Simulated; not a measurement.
Output of an unnamed-code run (abridged):

```
WARN dft: RAYON_NUM_THREADS=1 ignored (pool sized by the plan → 1); use --threads N
Pseudopotentials: kind: paw
Pseudopotential: In, paw, valence charge 13
Crystal: 4 atoms, lattice volume = 227.898 Å³
Basis set: ecut = 420 eV, 4511 PW (Γ), exchange–correlation on 48×48×288 points (8 copies of the dense FFT grid, shifted against one another)
Bands: 32, of which v1, the nominal top of the filled ones, is band 26 counted from 1 (25 counted from 0)
Symmetry: 16 space group operations
Space group: P4/nmm (ITA 129), of the structure as read, at distance tolerance 6.1e-5 Å
k-points: 15 of 81
Initial density: superposition of atomic densities (neutral atoms: chi_scale 0, normalization atom), corrected by the library's trained network
Initial wavefunctions: pseudopotential atomic-orbital guess
Eigensolver: davidson
Functional: x = pbe(κ = 0.804, μ = 0.2195149727645171), c = pbe(β = 0.06672455060314922)
SCF iter   1: F=—  HF=-22391.043624 eV  |F-HF|=—  |Δ(HF+E_count)|=         —  Δρ=1.44e-3  dr2=4.97e-2  ethr=1.77e-3  ⟨swp⟩=6.5  Hψ=2012  notcnv=0
all-band conjugate gradients solve this SCF's bands
preconditioner: auto → LDOS
SCF iter   2: F=—  HF=-22391.035460 eV  |F-HF|=—  |Δ(HF+E_count)|=   8.16e-3  Δρ=1.10e-3  dr2=6.29e-3  ethr=9.56e-5  ⟨swp⟩=3.0  Hψ=1036  notcnv=0  defer=2
SCF iter   3: F=—  HF=-22391.034333 eV  |F-HF|=—  |Δ(HF+E_count)|=   1.13e-3  Δρ=4.40e-4  dr2=5.74e-4  ethr=1.21e-5  ⟨swp⟩=2.0  Hψ=899  notcnv=0  defer=2
SCF iter   4: F=—  HF=-22391.034155 eV  |F-HF|=—  |Δ(HF+E_count)|=   1.78e-4  Δρ=6.37e-5  dr2=8.68e-6  ethr=1.10e-6  ⟨swp⟩=2.0  Hψ=865  notcnv=0  defer=2
SCF iter   5: F=—  HF=-22391.034220 eV  |F-HF|=—  |Δ(HF+E_count)|=   6.52e-5  Δρ=2.80e-5  dr2=3.47e-6  ethr=1.67e-8  ⟨swp⟩=2.1  Hψ=885  notcnv=0  defer=2
SCF iter   6: F=—  HF=-22391.034220 eV  |F-HF|=—  |Δ(HF+E_count)|=   4.19e-7  Δρ=5.07e-6  dr2=1.11e-7  ethr=6.68e-9  ⟨swp⟩=2.0  Hψ=862  notcnv=0  defer=2
SCF iter   7: F=-22391.034220 eV  HF=-22391.034220 eV  |F-HF|=1.39e-9  |Δ(HF+E_count)|=   4.71e-8  Δρ=1.72e-6  dr2=7.54e-9  ethr=1.92e-10  ⟨swp⟩=8.1  Hψ=2154  notcnv=0
SCF 1 converged in 7 iterations: F = -22391.034220 eV  dr2 = 7.54e-9
SCF converged after 7 iterations
Free energy (F): -22391.034220 eV
Harris-Foulkes:  -22391.034220 eV  (|F-HF|=1.39e-9)
Internal energy: -22390.978444 eV  (E = F + TS)
E sigma→0 (E₀):  -22391.006332 eV
Entropy (-TS):   -0.055776 eV (-13.944 meV/atom)
Fermi energy:    2.751251 eV
--- Per-component energies (eV) ---
  E_band       = -485.876505
  E_kinetic    = 962.888160
  E_local      = -28987.729541  (includes V_loc(G=0)·N_el)
  E_nonlocal   = 1463.896295
  E_hartree    = 13833.858011
  E_xc         = -862.593106
  E_vxc        = -397.883392  (∫ρ·V_xc dr)
  E_paw        = -16607.847443  (= ΣΔE_a)
  E_vpaw       = -1194.757012  (= ΣTr[D̂ρ^β])
  E_aug_tail   = 0.000102  (compensation charges beyond the density's cutoff)
  E_ewald      = 7806.549078
  E_smearing   = -0.055776  (= −TS)
  E_closure    = -0.000000  (closes the sum)
  Σ components = -22391.034220   (vs F -22391.034220, Δ=0.00e0)
--- Forces (eV/Å), atoms counted from 1 ---
  atom   1  In     0.00000000     0.00000000    -0.03896695
  atom   2  In     0.00000000     0.00000000    -0.05561351
  atom   3  In     0.00000000     0.00000000     0.05561351
  atom   4  In     0.00000000     0.00000000     0.03896695
  max |Σ_I F_I| component: 1.39e-17 eV/Å
--- Stress (GPa, compression-positive) ---
       -0.364284       0.000000       0.000000
        0.000000      -0.364284       0.000000
        0.000000       0.000000       0.358878
  P = ⅓ Tr σ = -0.1232 GPa (-1.232 kbar)
  The stress holds the Pulay correction. Without it, at fixed plane waves, as pw.x and ABINIT print it: P = -0.1430 GPa
--- Band table (eV; the first three rows and the last of 15) ---
  k-point 0: bands = ["-12.1816", "-12.1288", "-12.0738", "-12.0556", "-12.0414", "-11.9974", "-11.9246", "-11.8974", "-11.8974", "-11.8663", "-11.8218", "-11.8218", "-11.7348", "-11.7251", "-11.7251", "-11.6998", "-11.6646", "-11.6495", "-11.6446", [...]
  k-point 1: bands = ["-12.1525", "-12.1027", "-12.0504", "-12.0335", "-12.0183", "-11.9818", "-11.9270", "-11.8929", "-11.8903", "-11.8657", "-11.8267", "-11.8236", "-11.7493", "-11.7438", "-11.7403", "-11.6913", "-11.6858", "-11.6728", "-11.6622", [...]
  k-point 2: bands = ["-12.0983", "-12.0564", "-12.0125", "-11.9838", "-11.9614", "-11.9487", "-11.9467", "-11.8732", "-11.8632", "-11.8608", "-11.8442", "-11.7905", "-11.7875", "-11.7665", "-11.7565", "-11.7392", "-11.7162", "-11.7076", "-11.6745", [...]
  k-point 14: bands = ["-12.1050", "-12.1010", "-12.0517", "-12.0471", "-11.9810", "-11.9803", "-11.9731", "-11.9680", "-11.8257", "-11.8225", "-11.7468", "-11.7433", "-11.6940", "-11.6909", "-11.6875", "-11.6834", "-11.5779", "-11.5747", [...]
```

The structure:

```
CELL_PARAMETERS angstrom
      3.25975     0.00000     0.00000
      0.00000     3.25975     0.00000
      0.00000     0.00000    21.44731
ATOMIC_POSITIONS crystal
  In 0.00000 0.00000 0.44213
  In 0.50000 0.50000 0.32638
  In 0.00000 0.00000 0.67362
  In 0.50000 0.50000 0.55787
```

Write an input that gives this output.

Other spellings and defaults could give the same log, and not every line can be read from it. The input that was run (DFT, PBE, plane waves, default PAW files):

Unnamed-code input:
```yaml
crystal:
  lattice:
    - [3.259750, 0.000000, 0.000000]
    - [0.000000, 3.259750, 0.000000]
    - [0.000000, 0.000000, 21.447305]
  atoms:
    - { symbol: In, position: [0.000000, 0.000000, 0.442126] }
    - { symbol: In, position: [0.500000, 0.500000, 0.326381] }
    - { symbol: In, position: [0.000000, 0.000000, 0.673619] }
    - { symbol: In, position: [0.500000, 0.500000, 0.557874] }
basis:
  ecutwfc: 420.0 eV
kpoints:
  mp_grid:
    grid: [9, 9, 1]
hamiltonian:
  xc: pbe
  pseudopotentials:
    kind: paw
scf:
  occupations:
    method: fermi_dirac
    width: 0.1 eV
output:
  forces: true
  eigenvalues: true
  stress: true
```

The starting cell has typed, rounded lattice constants, without a prior relaxation at this level. The slab is cut from that crystal, and its faces are unrelaxed. Its lattice was rescaled by up to half a per cent.

The unnamed code is an electronic-structure program.
